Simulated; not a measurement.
Start of a relaxation of rock-salt TiN (0 0 1) on zinc-blende ZnSe (0 0 1) (film strained to the substrate, started from cuts of the bulks and a machine-learned relaxation; slabs Se6Zn5 and N12Ti12, which can lie off the formulas), prepared with a machine-learned potential:

```yaml
crystal:
  lattice:
    - [4.05491, 0.00000, 0.00165]
    - [0.00000, 4.05491, 0.00382]
    - [0.01216, 1.71765, 30.56213]
  atoms:
    - { symbol: Se, position: [0.98408, 0.41609, 0.13870] }
    - { symbol: Se, position: [0.44237, 0.92584, 0.04574] }
    - { symbol: Se, position: [0.99182, 0.34394, 0.32599] }
    - { symbol: Se, position: [0.49266, 0.88734, 0.23248] }
    - { symbol: Se, position: [0.96550, 0.19916, 0.51250] }
    - { symbol: Se, position: [0.48444, 0.78391, 0.41964] }
    - { symbol: Zn, position: [0.99219, 0.89994, 0.18570] }
    - { symbol: Zn, position: [0.48650, 0.41625, 0.09156] }
    - { symbol: Zn, position: [0.98734, 0.82141, 0.37264] }
    - { symbol: Zn, position: [0.49287, 0.36793, 0.27929] }
    - { symbol: Zn, position: [0.46106, 0.26014, 0.46658] }
    - { symbol: N, position: [0.09187, 0.90740, 0.66889] }
    - { symbol: N, position: [0.59381, 0.40502, 0.66843] }
    - { symbol: N, position: [0.58920, 0.93501, 0.59990] }
    - { symbol: N, position: [0.09874, 0.44599, 0.60185] }
    - { symbol: N, position: [0.09046, 0.83933, 0.81507] }
    - { symbol: N, position: [0.59119, 0.33975, 0.81489] }
    - { symbol: N, position: [0.59064, 0.87080, 0.74213] }
    - { symbol: N, position: [0.09143, 0.37102, 0.74299] }
    - { symbol: N, position: [0.08699, 0.78143, 0.95719] }
    - { symbol: N, position: [0.59629, 0.29195, 0.95634] }
    - { symbol: N, position: [0.59057, 0.81230, 0.88856] }
    - { symbol: N, position: [0.09282, 0.30950, 0.88933] }
    - { symbol: Ti, position: [0.59219, 0.90469, 0.66948] }
    - { symbol: Ti, position: [0.09363, 0.40621, 0.67020] }
    - { symbol: Ti, position: [0.09184, 0.94664, 0.59169] }
    - { symbol: Ti, position: [0.60007, 0.43631, 0.59587] }
    - { symbol: Ti, position: [0.59051, 0.83942, 0.81525] }
    - { symbol: Ti, position: [0.09114, 0.33898, 0.81567] }
    - { symbol: Ti, position: [0.09082, 0.87120, 0.74242] }
    - { symbol: Ti, position: [0.59146, 0.37084, 0.74223] }
    - { symbol: Ti, position: [0.59166, 0.78624, 0.96597] }
    - { symbol: Ti, position: [0.09823, 0.27815, 0.96168] }
    - { symbol: Ti, position: [0.09103, 0.81006, 0.88781] }
    - { symbol: Ti, position: [0.59260, 0.31212, 0.88769] }
```

These are PBE (plane waves to 420 eV, PAW) values and carry that method's errors. Scalar-relativistic, without spin–orbit coupling; the runs are not spin-polarised. Its k-point mesh 8×8×1, Fermi–Dirac width 0.05 eV.

Held fixed: cell quantities a, b, gamma; free forces relaxed under 0.04 eV/Å.

**Question.** What does it relax into, and how much energy is released?

**Answer.** The energy falls by 1.146 eV, and the film slides sideways over the substrate until all atoms lie almost exactly on mirror planes normal to a. The end is thus Pm but for small leftovers of the relaxation, with which it counts as P1.

```yaml
crystal:
  lattice:
    - [4.05491, 0.00001, -0.00014]
    - [0.00000, 4.05485, 0.02171]
    - [-0.00131, 1.85241, 30.65447]
  atoms:
    - { symbol: Se, position: [0.05666, 0.25392, 0.13847] }
    - { symbol: Se, position: [0.55781, 0.80036, 0.04575] }
    - { symbol: Se, position: [0.05693, 0.16042, 0.32543] }
    - { symbol: Se, position: [0.55690, 0.70706, 0.23197] }
    - { symbol: Se, position: [0.05713, 0.06648, 0.51166] }
    - { symbol: Se, position: [0.55694, 0.61397, 0.41892] }
    - { symbol: Zn, position: [0.05687, 0.73069, 0.18515] }
    - { symbol: Zn, position: [0.55645, 0.27757, 0.09141] }
    - { symbol: Zn, position: [0.05684, 0.63715, 0.37211] }
    - { symbol: Zn, position: [0.55683, 0.18386, 0.27863] }
    - { symbol: Zn, position: [0.55714, 0.09073, 0.46584] }
    - { symbol: N, position: [0.05720, 0.98694, 0.67216] }
    - { symbol: N, position: [0.55714, 0.48700, 0.67209] }
    - { symbol: N, position: [0.55707, 0.02217, 0.60151] }
    - { symbol: N, position: [0.05704, 0.52178, 0.60222] }
    - { symbol: N, position: [0.05728, 0.91600, 0.81469] }
    - { symbol: N, position: [0.55730, 0.41666, 0.81336] }
    - { symbol: N, position: [0.55724, 0.95142, 0.74355] }
    - { symbol: N, position: [0.05724, 0.45078, 0.74479] }
    - { symbol: N, position: [0.05731, 0.84619, 0.95500] }
    - { symbol: N, position: [0.55732, 0.34498, 0.95742] }
    - { symbol: N, position: [0.55734, 0.88052, 0.88593] }
    - { symbol: N, position: [0.05729, 0.38049, 0.88607] }
    - { symbol: Ti, position: [0.55716, 0.98655, 0.67298] }
    - { symbol: Ti, position: [0.05716, 0.48685, 0.67236] }
    - { symbol: Ti, position: [0.05704, 0.02701, 0.59176] }
    - { symbol: Ti, position: [0.55704, 0.51989, 0.60606] }
    - { symbol: Ti, position: [0.55729, 0.91633, 0.81402] }
    - { symbol: Ti, position: [0.05728, 0.41473, 0.81724] }
    - { symbol: Ti, position: [0.05724, 0.95099, 0.74439] }
    - { symbol: Ti, position: [0.55723, 0.45285, 0.74066] }
    - { symbol: Ti, position: [0.55734, 0.84098, 0.96542] }
    - { symbol: Ti, position: [0.05732, 0.34758, 0.95222] }
    - { symbol: Ti, position: [0.05730, 0.88085, 0.88531] }
    - { symbol: Ti, position: [0.55732, 0.38060, 0.88581] }
```
